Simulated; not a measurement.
System: interstitial C in 4H silicon carbide (neutral cell). The step: several atoms move together, Si the farthest (a rearrangement that moves the defect's centre by under 1 Å); the atom moves 0.53 Å along (0.00, 0.17, 0.00) of the unit cell; the moving atom starts with neighbours C at 1.71, C at 1.80, C at 1.81, C at 2.04 Å and ends with C at 1.71, C at 1.80, C at 1.81, C at 2.04 Å. A PBE band (plane-wave PAW, the Γ point alone, 72 host sites, 68 SCF runs with any check of the saddle's order, static, no finite-size correction) gives a forward barrier of 0.092 eV. The program found a first-order saddle point. The charge state is imposed; whether it is stable for some Fermi level was not computed. Sites that were not tried may lie lower. The start lies 0.46 eV above the lowest site run (PBE).

Single points at the band's start and saddle point can refine it. Rough cost of one point, in units of the band's mean SCF on the same machine:

```json
[
 {"Level": "PBE, a 2×2×2 k-point mesh shifted by half a step along c", "Cost of one point": "about 5"},
 {"Level": "r2SCAN at 500 eV, the Γ point alone", "Cost of one point": "about 3"},
 {"Level": "HSE06, Γ point alone", "Cost of one point": "about 10"}
]
```

Q: Which of these move the barrier by more than 0.1 eV, and how far does each move it?

A: Not one does. PBE, a 2×2×2 k-point mesh shifted by half a step along c: -0.05 eV; r2SCAN at 500 eV, the Γ point alone: 0.00 eV; HSE06, Γ point alone: -0.02 eV. Each functional is compared with PBE at the same k-points.

The program is an electronic-structure code.
